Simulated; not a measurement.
**bcc V (1 1 0) on zinc-blende InAs (1 1 0) (film strained to the substrate, started from cuts of the bulks and a machine-learned relaxation; slabs As6In6 and V20)**

A periodic stack without vacuum, bcc V (1 1 0) on zinc-blende InAs (1 1 0) (film strained to the substrate, started from cuts of the bulks and a machine-learned relaxation; slabs As6In6 and V20): substrate slab As6In6, film V20, surface cells [[0, -1], [1, -1]] and [[0, -1], [4, 1]], film strained by +3.2 and +3.2 %, outermost planes AsIn/AsIn and V/V as cut, with both slabs on their formulas.

The start was prepared with a machine-learned potential, and the result is one local minimum, with the in-plane cell held and forces under 0.04 eV/Å; the film can end far from its bulk form.

Calculation: PBE (plane waves to 420 eV, PAW). Scalar-relativistic, without spin–orbit coupling; the runs are not spin-polarised; PBE gaps are too small against experiment. Its k-point mesh 9×5×1, Fermi–Dirac width 0.05 eV.

- interface area = 27.1 Å²
- period = 23.49 Å
- heights between the nearest atoms of the two slabs at the two interfaces = 1.77 and 1.77 Å
- As–V contacts across the interfaces within 1.22 times the sum of covalent radii = 8, mean 2.66 Å
- In–V contacts across the interfaces within 1.22 times the sum of covalent radii = 8, mean 2.96 Å

```xyz
32
Lattice="4.3739 0.0000 -0.0002 4.3739 6.1857 0.0038 2.1858 3.1081 23.4954" Properties=species:S:1:pos:R:3 pbc="T T T"
As     2.1393     1.3623     0.6867
As     4.3450     4.7812     3.2862
As     2.1640     1.6848     5.3467
As     4.3512     4.7762     7.6402
As     2.1566     1.6851     9.6995
As     4.3263     4.4456    12.3005
In     6.5322     6.3331     3.1391
In     4.3404     3.5681     0.9536
In     6.5385     6.3044     7.5216
In     4.3512     3.2130     5.4665
In     6.5351     6.6541    12.0335
In     4.3434     3.2363     9.8484
V      4.3193     2.9118    14.2203
V      6.5062     4.4999    14.0668
V      8.6956     6.1701    14.1787
V      6.5014     7.6794    14.4954
V      6.5051     3.0798    16.2420
V      4.3187     4.5763    16.1709
V      6.5064     6.0684    16.2119
V      8.6912     7.6531    16.2566
V      4.3171     3.0552    18.2420
V      6.5050     4.5960    18.2423
V      8.6907     6.1144    18.2464
V      6.5034     7.6627    18.2445
V      6.5042     3.0942    20.2371
V      4.3188     4.5938    20.3133
V      6.5070     6.0829    20.2774
V      8.6895     7.6672    20.2341
V      4.3169     2.9403    22.2595
V      6.5076     4.5284    22.4140
V      8.6942     6.1987    22.3058
V      6.5045     7.7123    21.9933
```
